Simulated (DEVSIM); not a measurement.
## double heterostructure, Ge between p- and n-type Si

Device: double heterostructure, Ge between p- and n-type Si, at 300 K.

```csv
layer (left to right),material,thickness (μm),Nd (cm⁻³),Na (cm⁻³),τn (s),τp (s)
1,Si,0.260,-,1.6e18,4.5e-8,1.5e-6
2,Ge,0.0530,1.3e15,-,1.5e-6,1.5e-6
3,Si,0.880,2.9e17,-,1.5e-6,1.5e-6
```

Left contact: ohmic. Right contact: ohmic. Voltage is applied to the left contact. Recombination: SRH at mid-gap, radiative. Mobility is constant in doping.

The device is made up for the run: typed textbook-type constants, with dimensions and the other settings drawn at random. Values at 300 K.

| parameter | Si | Ge |
|---|---|---|
| gap (eV) | 1.124 | 0.664 |
| affinity (eV) | 4.05 | 4 |
| permittivity | 11.7 | 16 |
| Nc (cm⁻³) | 2.86e19 | 1.04e19 |
| Nv (cm⁻³) | 3.1e19 | 6e18 |
| μn (cm²/Vs) | 1417 | 3900 |
| μp (cm²/Vs) | 470 | 1900 |
| B (cm³/s) | 4.7e-15 | 6.4e-14 |

DEVSIM, 1D drift-diffusion, Boltzmann statistics, complete ionisation; no tunnelling, impact ionisation, image-force lowering or self-heating. Band offsets follow the typed affinities; no thermionic-emission limit at abrupt steps, no polarisation charge.

| Quantity | Value |
|---|---|
| Potential step across the device at zero bias | 0.929 V |
| Dark forward voltage at 1 A/cm² | 0.594 V |
| Dark forward voltage at 100 A/cm² | 0.737 V |

Dark forward current:

| V (V) | J (A/cm²) |
|---|---|
| 0.05 | 2.5e-6 |
| 0.10 | 9.3e-6 |
| 0.15 | 2.9e-5 |
| 0.20 | 8.7e-5 |
| 0.25 | 0.00026 |
| 0.30 | 0.00078 |
| 0.35 | 0.0025 |
| 0.40 | 0.0085 |
| 0.45 | 0.029 |
| 0.50 | 0.093 |
| 0.55 | 0.31 |
| 0.60 | 1.2 |
| 0.65 | 5.2 |
| 0.70 | 27 |
| 0.75 | 160 |
| 0.80 | 900 |
| 0.85 | 4700 |
